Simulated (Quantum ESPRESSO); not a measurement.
**Short convergence ladders for a (111) slab of CaF2 (cut from a parent of space group no. 225; 6 atoms in the cell)**

```yaml
crystal:
  lattice:
    - [3.88011, 0.00000, 0.00000]
    - [-1.94005, 3.36027, 0.00000]
    - [0.00000, 0.00000, 18.75210]
  atoms:
    - { symbol: Ca, position: [0.00000, 0.00000, 0.41553] }
    - { symbol: Ca, position: [0.66667, 0.33333, 0.58447] }
    - { symbol: F, position: [0.33333, 0.66667, 0.37329] }
    - { symbol: F, position: [0.66667, 0.33333, 0.45776] }
    - { symbol: F, position: [0.00000, 0.00000, 0.54224] }
    - { symbol: F, position: [0.33333, 0.66667, 0.62671] }
```

Base method: PBE, PseudoDojo stringent norm-conserving (PBE) pseudopotentials (plane waves; Quantum ESPRESSO 7.5).

Base settings: ecutwfc = 85 Ry; occupations = smearing; smearing = fermi-dirac; degauss = 0.00147 Ry; mixing_mode = local-TF; potentials = {Ca: Ca.upf, F: F.upf}; K_POINTS = automatic 3 3 1 0 0 0; conv_thr = 1e-11 Ry; mixing_beta = 0.4.

The count of work is k-points × plane waves × bands × iterations; it is no time. 

**The vacuum**

The mesh stays at the base's, so the ladder's end is converged at best in this setting alone.

Only quantities that move along the ladder and can be compared are tabulated; the gap is left out on so coarse a mesh.

| vacuum between outermost atoms (Å) | free energy less the last step's (meV/atom) | largest difference of a force vector from the last step's (eV/Å) | count of work / last |
|---|---|---|---|
| 3.0 | 10.92 | 0.120 | 0.12 |
| 5.0 | 0.08 | 0.000 | 0.15 |
| 14.0 | 0.00 | 0.000 | 0.40 |
| 30.0 | 0.00 | 0.000 | 1.0 |

Smallest vacuum between outermost atoms (Å) that holds the forces within 0.02 eV/Å of the last step, with all finer ones: 5.0, at 0.15 of the last step's count of work; the step before is off by 0.12 eV/Å.

Smallest vacuum between outermost atoms (Å) that holds the free energy within 0.5 meV/atom of the last step, with all finer ones: 5.0, at 0.15 of the last step's count of work; the step before is off by 11 meV/atom.

**The k-point mesh**

Only quantities that move along the ladder and can be compared are tabulated.

| K_POINTS | free energy less the last step's (meV/atom) | largest difference of a force vector from the last step's (eV/Å) | count of work / last |
|---|---|---|---|
| automatic 2 2 1 0 0 0 | 6.56 | 0.028 | 0.070 |
| automatic 3 3 1 0 0 0 | 0.22 | 0.001 | 0.11 |
| automatic 5 5 1 0 0 0 | 0.00 | 0.000 | 0.17 |
| automatic 16 16 1 0 0 0 | 0.00 | 0.000 | 1.0 |

Coarsest K_POINTS that holds the forces within 0.01 eV/Å of the last step, with all finer ones: automatic 3 3 1 0 0 0, at 0.11 of the last step's count of work; the step before is off by 0.028 eV/Å.

Coarsest K_POINTS that holds the free energy within 5 meV/atom of the last step, with all finer ones: automatic 3 3 1 0 0 0, at 0.11 of the last step's count of work; the step before is off by 6.6 meV/atom.

**The plane-wave cutoff**

The mesh stays at the base's, so the ladder's end is converged at best in this setting alone.

Only quantities that move along the ladder and can be compared are tabulated; the gap is left out on so coarse a mesh.

| ecutwfc | free energy less the last step's (meV/atom) | largest difference of a force vector from the last step's (eV/Å) | count of work / last |
|---|---|---|---|
| 42 Ry | 2442.89 | 0.058 | 0.12 |
| 59 Ry | 162.18 | 0.012 | 0.21 |
| 85 Ry | 0.52 | 0.000 | 0.39 |
| 170 Ry | 0.00 | 0.000 | 1.0 |

Coarsest ecutwfc that holds the free energy within 5 meV/atom of the last step, with all finer ones: 85 Ry, at 0.39 of the last step's count of work; the step before is off by 160 meV/atom.

Coarsest ecutwfc that holds the forces within 0.01 eV/Å of the last step, with all finer ones: 85 Ry, at 0.39 of the last step's count of work; the step before is off by 0.012 eV/Å.

On the base run: the starting cell has typed, rounded lattice constants, without a prior relaxation at this level. The slab is cut from that crystal, and its faces are unrelaxed. Its lattice was rescaled by up to half a per cent. Spin polarisation is off, though cut faces can carry moments; a gap of a slab can lie between surface states.
